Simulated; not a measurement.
Here is the system:

```yaml
crystal:
  lattice:
    - [3.83618, 0.00000, 0.00000]
    - [0.00000, 3.88375, 0.00000]
    - [0.00000, 0.00000, 4.75736]
  atoms:
    - { symbol: Sn, position: [0.50000, 0.00000, 0.24188] }
    - { symbol: Sn, position: [0.00000, 0.50000, 0.75812] }
    - { symbol: O, position: [0.00000, 0.00000, 0.99765] }
    - { symbol: O, position: [0.50000, 0.50000, 0.00235] }
```

No spin polarisation.

All numbers come from PBE-D3(BJ)/PAW, without spin-orbit coupling, earlier PAW set. Γ-centred 12×12×10 mesh, Fermi–Dirac width 0.05 eV.

Task: What is the computed gap character?

Result: Indirect, Γ–X (20 % along) → S.

Task: What pressure (mean of the normal stresses, compression positive) does the calculation give?

Result: -0.8 GPa.

Task: What band gap does the calculation give?

Result: 0.10 eV.

The cells carry an imposed strain or load. Stability against distortions was not tested. The cell was made from SnO in the litharge type structure (space group P4/nmm, No. 129; layered, stacked along the Cartesian z axis) by this change: uniaxial strain ε_yy = +1.24 %. The zero or small gap of SnO can change with the level of theory.
